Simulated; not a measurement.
Defect: Ta-vacancy pair (Ta on one host Cu site, one Cu site vacant) in fcc Cu, neutral cell. The step: Ta and the vacancy change places (Ta-vacancy distance between ideal sites 2.57 Å throughout); the atom moves 2.29 Å along (0.00, 0.45, 0.45) of the unit cell; the moving atom starts with neighbours 4 Cu at 2.57, 2 Cu at 2.60, 4 Cu at 2.65, Cu at 2.68 Å and ends with 4 Cu at 2.57, 2 Cu at 2.60, 4 Cu at 2.65, Cu at 2.68 Å. A PBE band (plane-wave PAW, a 2×2×2 k-point mesh shifted by half a step, 32 host sites, 22 SCF runs with any check of the saddle's order, static, no finite-size correction) gives a forward barrier of 0.94 eV. The saddle point's order was not checked, and it lies on a symmetry element of the cell, where a band can be held. Forms of the defect that were not tried may lie lower. The start lies 0.097 eV above the lowest site run (PBE).

Single points at the band's start and saddle point can refine it. Rough cost of one point, in units of the band's mean SCF on the same machine:

```json
[
 {"Level": "PBE, a 4×4×4 k-point mesh shifted by half a step", "Cost of one point": "about 6"},
 {"Level": "r2SCAN at 500 eV, a 2×2×2 k-point mesh shifted by half a step", "Cost of one point": "about 3"}
]
```

Task: Which of these move the barrier by more than 0.1 eV, and how far does each move it?

Result: PBE, a 4×4×4 k-point mesh shifted by half a step: -0.25 eV; r2SCAN at 500 eV, a 2×2×2 k-point mesh shifted by half a step: +0.06 eV. Each functional is compared with PBE at the same k-points.

The program is an electronic-structure code.
